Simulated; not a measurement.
## Pb with two functionals

Base system: Pb in the fcc (Cu type) structure (space group Fm-3m, No. 225; a = 5.0339 Å).

(Cell as relaxed with PBE.)

Levels (PAW): PBE (420 eV, no spin-orbit coupling); r2SCAN (500 eV, scalar-relativistic without spin-orbit coupling).

Each level relaxes its own structure.

| quantity | PBE | r2SCAN |
|---|---|---|
| volume per atom | 31.89 Å³ | 31.08 Å³ |
| lattice parameter a | 5.034 Å | 4.991 Å |
| band gap | zero | zero |

PBE's volume per atom lies 0.81 Å³ above r2SCAN's (2.6 %); PBE's lattice parameter a lies 0.043 Å above r2SCAN's (0.9 %); the two agree on the band gap. Neither level is exact; r2SCAN is the comparison here, not a measurement.

Whether these cells are dynamically stable was not tested.
